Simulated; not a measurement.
Consider a periodic stack without vacuum, bcc Mo (1 1 0) on Si0.75Ge0.25, ordered (0 0 1), Ga on 2 of 4 substrate sites at each interface (film strained to the substrate, started from cuts of the bulks and a machine-learned relaxation; slabs Ge10Si30Ga4 and Mo45, which can lie off the formulas): substrate slab Ge10Si30Ga4, film Mo45, surface cells [[-1, 1], [-1, -1]] and [[-4, -1], [-3, -3]], film strained by -4.7 and +1.1 %, outermost planes Si/Si and Mo/Mo as cut, which need not be the usual terminations and can put a slab off its formula. Its start:

```
CELL_PARAMETERS angstrom
      7.82439     0.00000    -0.00577
      0.00030     7.82439     0.01016
     -1.97511    -1.89379    25.52918
ATOMIC_POSITIONS crystal
  Ge 0.56473 0.57014 0.18063
  Ge 0.10697 0.07889 0.18455
  Si 0.59349 0.07429 0.17813
  Si 0.07850 0.58205 0.17992
  Ga 0.59331 0.01644 0.05626
  Ga 0.96395 0.57185 0.05853
  Si 0.62391 0.68562 0.05326
  Si 0.94895 0.24653 0.05439
  Ge 0.60813 0.35145 0.05821
  Ge 0.27949 0.80092 0.06175
  Si 0.27041 0.28840 0.06106
  Si 0.93659 0.91428 0.05358
  Si 0.84811 0.08212 0.12969
  Si 0.30032 0.55638 0.11998
  Si 0.32679 0.06631 0.12275
  Si 0.80624 0.66582 0.13832
  Ge 0.64838 0.61278 0.39822
  Ge 0.14870 0.13020 0.39775
  Si 0.64000 0.12295 0.40019
  Si 0.15754 0.62541 0.39783
  Si 0.59687 0.33088 0.23407
  Si 0.10036 0.83467 0.23630
  Si 0.60748 0.83988 0.23416
  Si 0.10407 0.34890 0.23523
  Ge 0.86429 0.34959 0.28928
  Ge 0.36973 0.85024 0.28853
  Si 0.36637 0.35009 0.28844
  Si 0.86663 0.85137 0.29120
  Si 0.87616 0.11265 0.34570
  Si 0.38412 0.61030 0.34214
  Si 0.38571 0.11478 0.34249
  Si 0.88937 0.61255 0.34485
  Si 0.56948 0.38160 0.45217
  Si 0.18749 0.88458 0.44981
  Si 0.67713 0.87938 0.45268
  Si 0.24930 0.39188 0.44774
  Ge 0.12406 0.42850 0.53166
  Ge 0.12601 0.99854 0.53562
  Si 0.46426 0.56415 0.53840
  Si 0.82652 0.80878 0.53596
  Ga 0.80471 0.15700 0.52499
  Ga 0.45133 0.88469 0.51629
  Si 0.46672 0.23586 0.53909
  Si 0.79546 0.49641 0.53465
  Mo 0.99714 0.60046 0.61435
  Mo 0.66205 0.70518 0.60975
  Mo 0.99834 0.26330 0.60899
  Mo 0.66606 0.36799 0.61129
  Mo 0.99077 0.93138 0.61916
  Mo 0.33035 0.46783 0.61638
  Mo 0.65589 0.03181 0.60585
  Mo 0.32708 0.13134 0.61459
  Mo 0.32428 0.79863 0.60751
  Mo 0.84865 0.83623 0.70546
  Mo 0.51889 0.94112 0.70210
  Mo 0.85369 0.50090 0.70360
  Mo 0.51999 0.61041 0.70398
  Mo 0.84950 0.16876 0.70315
  Mo 0.18864 0.72192 0.70437
  Mo 0.52276 0.27421 0.70462
  Mo 0.18452 0.38688 0.70500
  Mo 0.18705 0.05483 0.70534
  Mo 0.70908 0.07697 0.79464
  Mo 0.37768 0.18694 0.79513
  Mo 0.70922 0.74277 0.79500
  Mo 0.37768 0.85351 0.79446
  Mo 0.71045 0.40926 0.79490
  Mo 0.04271 0.96601 0.79530
  Mo 0.37671 0.52004 0.79497
  Mo 0.04286 0.63240 0.79463
  Mo 0.04236 0.29891 0.79497
  Mo 0.56577 0.31877 0.88643
  Mo 0.23420 0.43068 0.88583
  Mo 0.56739 0.98270 0.88435
  Mo 0.23347 0.09672 0.88560
  Mo 0.56451 0.64757 0.88569
  Mo 0.90098 0.20963 0.88620
  Mo 0.23220 0.76340 0.88594
  Mo 0.90148 0.87998 0.88567
  Mo 0.89781 0.54483 0.88473
  Mo 0.41294 0.54629 0.98519
  Mo 0.08864 0.68774 0.97527
  Mo 0.42284 0.21498 0.97594
  Mo 0.08880 0.35075 0.97520
  Mo 0.42193 0.87495 0.97403
  Mo 0.75456 0.45309 0.97833
  Mo 0.10595 0.02480 0.98510
  Mo 0.75986 0.11887 0.97773
  Mo 0.75634 0.78634 0.97554
```

The start was prepared with a machine-learned potential, and the result is one local minimum, with the in-plane cell held and forces under 0.04 eV/Å; the film can end far from its bulk form.

All values below come from PBE (plane waves to 420 eV, PAW). Spin–orbit coupling is left out; the runs are not spin-polarised; PBE gaps are too small against experiment. Its k-point mesh 4×4×1, Fermi–Dirac width 0.05 eV.

### Question
Predict the relaxed interface.

### Answer
period: 25.53 Å
heights between the nearest atoms of the two slabs at the two interfaces: 1.90 and 1.91 Å
Mo–Si contacts across the interfaces within 1.22 times the sum of covalent radii: 29, mean 2.75 Å
Ga–Mo contacts across the interfaces within 1.22 times the sum of covalent radii: 14, mean 2.87 Å
Ge–Mo contacts across the interfaces within 1.22 times the sum of covalent radii: 14, mean 2.84 Å
